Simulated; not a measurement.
# GeSe under a change: biaxial strain −2.51 %, plane normal [001], relaxed out of plane

The parent structure is GeSe in the GeS type structure (space group Pnma, No. 62; a = 10.520 Å, b = 3.824 Å, c = 4.143 Å; layered, stacked along the Cartesian x axis). Axes: x, y, z lie along a, b, c of the conventional cell.

It is then changed as follows: biaxial strain −2.51 %, plane normal [001], relaxed out of plane (Cartesian); in-plane vectors clamped, the third vector and the atoms free.

All numbers come from DFT with PBEsol-D3(BJ), PAW potentials and a 420 eV plane-wave cutoff, spin-orbit coupling left out. k-mesh 3×9×8 along a, b, c (Γ-centred); smearing 0.05 eV (Fermi–Dirac), for the changed cell.

The volume per atom drops by 0.39 Å³ to 20.44 Å³ and the shortest interatomic distance decreases by 0.014 Å (2.559 Å → 2.545 Å). The band gap increases by 0.27 eV to 0.38 eV and the gap character becomes indirect, Γ–Z (67 % along) → Γ (base: indirect, Γ–Z (67 % along) → Γ–Z (17 % along)). The smallest direct gap increases by 0.10 eV to 0.71 eV and the out-of-plane strain is +3.23 %. The ratio −ε⊥/ε∥ comes out as 1.28 and the mean in-plane stress (compression positive) comes out as +2.0 GPa.

No phonon test of stability was made. A zero or small gap of GeSe can be the functional's error rather than a property of the material.
